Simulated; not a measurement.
Take AgBr in the rock salt structure (space group Fm-3m, No. 225; a = 5.785 Å) as the base. Axes: x, y, z lie along the cube axes.

The values are results of plane-wave PAW DFT at the r2SCAN level (unnamed code 500 eV), without spin-orbit coupling, not measurements.

A first run, uniaxial strain ε_yy = +0.97 %, gives secant values C11 ≈ 62 GPa and C12 ≈ 34 GPa from its stress. A second run applies biaxial strain +2.36 %, plane normal [001], relaxed out of plane.

What does linear elasticity predict for −ε⊥/ε∥ in the second run, and what does the run give?

Linear elasticity: 2 C12/C11 = 1.10. The run gives 0.97; any difference comes from nonlinear terms at these strains and numerical noise.

No phonon test of stability was made.
